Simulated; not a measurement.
```xyz
32
Lattice="4.6965 0.0000 0.0000 0.0000 6.6248 0.0000 0.0000 0.0000 37.4932" Properties=species:S:1:pos:R:3 pbc="T T T"
In     0.0000    -0.0016     0.0745
Sb     2.3482     1.6236    -0.0449
In     2.3482     3.2086     2.3323
Sb     0.0000     4.8705     2.3444
In     0.0000    -0.0836     4.6859
Sb     2.3482     1.5775     4.6940
In     2.3482     3.2305     7.0401
Sb     0.0000     4.8912     7.0401
In     0.0000    -0.0836     9.3943
Sb     2.3482     1.5775     9.3863
In     2.3482     3.2086    11.7480
Sb     0.0000     4.8705    11.7358
In     0.0000    -0.0016    14.0058
Sb     2.3482     1.6236    14.1251
Cd     2.3482     3.3208    16.3842
Te     0.0000     5.0159    16.4380
Cd     0.0000     0.0811    18.7794
Te     2.3482     1.7266    18.7799
Cd     2.3482     3.3732    21.1229
Te     0.0000     5.0245    21.1041
Cd     0.0000     0.0537    23.4483
Te     2.3482     1.7048    23.4517
Cd     2.3482     3.3663    25.7867
Te     0.0000     5.0174    25.7867
Cd     0.0000     0.0537    28.1251
Te     2.3482     1.7048    28.1217
Cd     2.3482     3.3732    30.4505
Te     0.0000     5.0245    30.4693
Cd     0.0000     0.0811    32.7940
Te     2.3482     1.7266    32.7935
Cd     2.3482     3.3208    35.1892
Te     0.0000     5.0159    35.1354
```

These are PBE (plane waves to 420 eV, PAW) values and carry that method's errors. Scalar-relativistic, without spin–orbit coupling; with elements this heavy it can move edges by tenths of an eV. Its k-point mesh 7×5×1, Fermi–Dirac width 0.01 eV.

### Question
This cell holds two materials in layers. Name them, and give its gap.

### Answer
A (110) superlattice of 7 layers of InSb and 9 of CdTe (both in the zinc blende type), in-plane lattice that of InSb; the cell holds In7Sb7Cd9Te9; the substrate's cell, relaxed on its own mesh, departs from cubic by 0.3 %.
The strain of bulk CdTe held on this lattice, in plane and along the normal is +0.37 and +0.11 %, then -0.18 % and the PBE gap of the superlattice over the mesh and listed points off it comes out as under 0.05 eV, a closing that PBE's small gaps can cause.
